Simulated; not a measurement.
KNbO3 under a change: strain tensor (xx, yy, zz, yz, xz, xy) = (−0.68, +2.83, +1.93, −1.02, +0.26, +0.88) %

Base system: KNbO3 in the cubic perovskite structure (space group Pm-3m, No. 221; a = 3.987 Å). Axes: x, y, z lie along the cube axes.

It is then changed as follows: the symmetric strain tensor [-0.0068 0.0088 0.0026; 0.0088 0.0283 -0.0102; 0.0026 -0.0102 0.0193], atoms relaxed at fixed cell.

Method: PBEsol (PAW; 420 eV plane waves; no SOC), earlier PAW set. Γ-centred 8×8×8 mesh, Fermi–Dirac width 0.05 eV.

The space group changes from Pm-3m (No. 221) to P-1 (No. 2) and the energy increases by 22 meV/atom. The band gap decreases by 0.15 eV to 1.38 eV and the gap character is indirect, R₂ → Γ. The smallest direct gap decreases by 0.18 eV to 2.00 eV and the stress (xx, yy, zz, yz, xz, xy; compression positive) is (-0.56, -10.86, -8.55, 1.84, -0.46, -1.57) GPa.

Cost of the whole job for the changed cell (relaxation, final SCF and bands): roughly 110 core-seconds.

Whether these cells are dynamically stable was not tested. Many cubic perovskites are stable only at high temperature; tilts and polar distortions were not tested. This is not the structure that KNbO3 has at room temperature and ambient pressure. k-point labels follow each cell's own Brillouin zone.
